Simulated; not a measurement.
# What isotropic strain −3.34 % does to Sr3BiN

Take Sr3BiN in the anti-perovskite structure (space group Pm-3m, No. 221; a = 5.2241 Å; a cell from a computed database, its experimental status unchecked) as the base.

It is then changed as follows: the cell is scaled by 0.9666 in all directions; the atoms relax in the strained cell.

Calculations: unnamed code, r2SCAN, PAW, cutoff 500 eV, no SOC, earlier PAW set. Settings: 7×7×7 k-points, 0.05 eV Fermi–Dirac smearing.

| quantity | base | changed | shift |
|---|---|---|---|
| volume per atom | 28.51 Å³ | 25.75 Å³ | -2.76 Å³ |
| shortest interatomic distance | 2.612 Å | 2.525 Å | -0.087 Å |
| energy relative to the base (free energy F) | 0 meV/atom | +47 meV/atom | +47 meV/atom |
| pressure | -0.01 GPa | 6.01 GPa | +6.013 GPa |
| band gap | 0.60 eV | 0.40 eV | -0.191 eV |
| gap character | direct at Γ | direct at Γ | – |
| width of the top valence band | 1.68 eV | 1.82 eV | +0.14 eV |
| electron mass (degenerate bands, along [100]) | 0.12, 0.68 mₑ (at Γ) | 0.10, 0.66 mₑ (at Γ) | – |
| hole mass (degenerate bands, along [100]) | 0.098, 0.46, 0.46 mₑ (at Γ) | 0.11, 0.41, 0.41 mₑ (at Γ) | – |

With Bi present, leaving out spin-orbit coupling can change the band edges. Effective masses come from finite differences of ±0.01 Å⁻¹. Stability against distortions was not tested.
